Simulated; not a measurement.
A 96-atom cell of W on the Si site in 4H silicon carbide, charge +2, off equilibrium (a step of a relaxation). All values below come from PBE, PAW (plane waves to 420 eV). 2×2×2 shifted k-points, no spin polarisation. The relaxation began from host sites, with small random moves. Other starts of this defect can end lower.

```
96
Lattice="9.282 0.000 0.000 0.000 10.718 0.000 0.000 0.000 10.129" Properties=species:S:1:pos:R:3 pbc="T T T"
Si    -0.001    -0.048     5.094
Si    -0.003    -0.037    10.076
W      0.030     1.750     2.542
Si     0.004     3.583     7.590
Si     1.555     0.890     7.605
Si     1.600     2.726     5.092
Si     1.563     2.699    10.070
Si     1.563     4.526     2.547
C     -0.018    -0.129     1.840
C      0.001     0.004     6.970
C     -0.014     1.806     4.474
C      0.006     3.573     9.497
C      1.544     0.888     9.502
C      1.605     2.716     1.867
C      1.546     2.682     6.967
C      1.557     4.486     4.448
Si     0.003     5.380     5.076
Si     0.002     5.378    10.129
Si     0.002     7.156     2.538
Si     0.001     8.920     7.583
Si     1.553     6.259     7.592
Si     1.550     8.047     5.063
Si     1.556     8.031    10.116
Si     1.595     9.778     2.538
C      0.006     5.370     1.887
C      0.002     5.367     6.968
C      0.004     7.151     4.436
C      0.000     8.901     9.486
C      1.554     6.249     9.495
C      1.553     8.021     1.885
C      1.554     8.041     6.955
C      1.534     9.829     4.431
Si     3.102     0.007     5.067
Si     3.096    -0.012    10.116
Si     3.148     1.777     2.545
Si     3.105     3.582     7.591
Si     4.639     0.890     7.599
Si     4.641     2.695     5.077
Si     4.648     2.673    10.118
Si     4.649     4.473     2.536
C      3.083    -0.007     1.904
C      3.094     0.005     6.963
C      3.087     1.787     4.443
C      3.105     3.580     9.495
C      4.639     0.890     9.504
C      4.651     2.686     1.892
C      4.644     2.677     6.969
C      4.642     4.469     4.439
Si     3.107     5.381     5.076
Si     3.100     5.368    10.118
Si     3.104     7.146     2.534
Si     3.099     8.930     7.595
Si     4.646     6.257     7.599
Si     4.642     8.041     5.067
Si     4.645     8.036    10.122
Si     4.629     9.816     2.526
C      3.103     5.359     1.892
C      3.100     5.366     6.965
C      3.095     7.155     4.432
C      3.096     8.927     9.497
C      4.647     6.252     9.499
C      4.645     8.037     1.890
C      4.644     8.042     6.960
C      4.635     9.829     4.433
Si     6.182    -0.013     5.072
Si     6.187    -0.011    10.130
Si     6.163     1.757     2.570
Si     6.190     3.580     7.597
Si     7.730     0.891     7.599
Si     7.716     2.707     5.079
Si     7.750     2.666    10.082
Si     7.754     4.485     2.564
C      6.193    -0.001     1.887
C      6.192    -0.001     6.967
C      6.181     1.782     4.430
C      6.189     3.572     9.502
C      7.736     0.893     9.505
C      7.737     2.703     1.902
C      7.741     2.678     6.964
C      7.745     4.474     4.438
Si     6.176     5.368     5.072
Si     6.194     5.362    10.124
Si     6.185     7.136     2.534
Si     6.188     8.930     7.595
Si     7.738     6.257     7.593
Si     7.731     8.024     5.068
Si     7.732     8.025    10.118
Si     7.697     9.774     2.550
C      6.194     5.351     1.896
C      6.191     5.359     6.966
C      6.183     7.145     4.435
C      6.190     8.933     9.498
C      7.737     6.246     9.497
C      7.730     8.009     1.885
C      7.732     8.040     6.958
C      7.724     9.820     4.420
```

**Question.** Which atoms (counted from 1) feel the largest forces, and how much energy is released by the end of this relaxation?

**Answer.** 
```
atom     Fx     Fy     Fz  size (eV/Å)
----  -----  -----  -----  -----------
C9     0.35   0.81   0.68         1.12
Si72  -0.23   0.87  -0.32         0.96
Si70  -0.79   0.19   0.27         0.86
W3     0.00  -0.37  -0.69         0.78
C11    0.51  -0.31   0.41         0.73
C78   -0.51  -0.27  -0.24         0.62
```
Relaxation lowers the energy by 0.17 eV.
